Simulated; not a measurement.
TaC: uniaxial strain ε_zz = −5.92 %

The parent structure is TaC in the rock salt structure (space group Fm-3m, No. 225; a = 4.4623 Å). Axes: x, y, z lie along the cube axes.

Perturbation: the cell is compressed by 5.92 % along z with no lateral relaxation; the atoms relax in the strained cell.

Calculations: r2SCAN (plane waves to 500 eV, PAW, no spin-orbit coupling). k-mesh 18×18×18 (Γ-centred); smearing 0.05 eV (Fermi–Dirac).

```csv
quantity,base,changed,shift
volume per atom,11.11 Å³,10.45 Å³,-0.66 Å³
space group,Fm-3m (No. 225),I4/mmm (No. 139),–
shortest interatomic distance,2.231 Å,2.099 Å,-0.132 Å
energy relative to the base (free energy F),0 meV/atom,+112 meV/atom,+112 meV/atom
band gap,zero,zero,–
"stress (xx, yy, zz, yz, xz, xy; compression positive) (rough)",–,"(8.8, 8.8, 61.9, 0.0, 0.0, 0.0) GPa",–
```

Final structure:

```yaml
crystal:
  lattice:
    - [0.00000, 2.23115, 2.09907]
    - [2.23115, 0.00000, 2.09907]
    - [2.23115, 2.23115, 0.00000]
  atoms:
    - { symbol: C, position: [0.00000, 0.00000, 0.00000] }
    - { symbol: Ta, position: [0.50000, 0.50000, 0.50000] }
```

Without a gap, meshes like the base's 18×18×18 leave anisotropic stresses uncertain by several tenths of a GPa, and small strain energies with them. Whether these cells are dynamically stable was not tested. The final runs are not spin-polarised. An odd electron count without spin: TaC.

The program is an electronic-structure code.
